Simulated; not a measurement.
Consider SrO in the rock salt structure (space group Fm-3m, No. 225; a = 5.195 Å).

(Cell as relaxed with PBE.)

Levels (PAW): PBE (420 eV, no spin-orbit coupling); PBEsol (420 eV, spin-orbit coupling left out).

Each level relaxes its own structure.

```tsv
base	PBE	PBEsol
volume per atom	17.52 Å³	16.80 Å³
lattice parameter a	5.195 Å	5.122 Å
band gap	3.33 eV	3.20 eV
```

One thing is altered: full substitution O → Te, then cell and atoms are relaxed.

```json
[
 {"quantity": "shortest interatomic distance", "PBE": "3.359 Å", "PBEsol": "___"},
 {"quantity": "band gap", "PBE": "1.78 eV", "PBEsol": "___"}
]
```

Predict the PBEsol column.


- shortest interatomic distance, PBEsol: 3.303 Å
- band gap, PBEsol: 1.57 eV

PBE's shortest interatomic distance lies 0.056 Å above PBEsol's (1.7 %); PBE's band gap lies 0.21 eV above PBEsol's. Neither level is exact; PBEsol is the comparison here, not a measurement.

With Te present, leaving out spin-orbit coupling can change the band edges. Stability against distortions was not tested.
